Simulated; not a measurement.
The reference is HfO2 in the fluorite structure (space group Fm-3m, No. 225; a = 5.001 Å). Axes: x, y, z lie along the cube axes.

Computed with LDA (PAW, no spin-orbit coupling).

Strains are applied to the cell and any free atomic positions relax.

One change was made to it. Results:

| quantity | base | after |
|---|---|---|
| band gap | 3.66 eV | 3.45 eV |
| shortest interatomic distance | 4.092 bohr | 4.127 bohr |
| electron mass | 1.1 mₑ along k, 0.68 mₑ across (at X) | 0.39 mₑ along z, 1.1 mₑ across (at Γ) |

Task: Which of these changes matches the shifts?
(A) uniaxial strain ε_zz = +3.00 %
(B) uniaxial strain ε_zz = +2.50 %
(C) uniaxial strain ε_zz = −2.50 %

Result: B, uniaxial strain ε_zz = +2.50 %. For comparison, the electron mass in the other runs: uniaxial strain ε_zz = −2.50 % gives 1.6 mₑ along z, 0.50 mₑ across (at Γ); uniaxial strain ε_zz = +3.00 % gives 0.38 mₑ along z, 1.1 mₑ across (at Γ).

Spin-orbit coupling, missing from the scalar runs, can matter with Hf. Masses are band curvatures over ±0.01 Å⁻¹ around the edge. Along k means along the line from Γ to the band edge. No phonon test of stability was made. This is not the structure that HfO2 has at room temperature and ambient pressure.
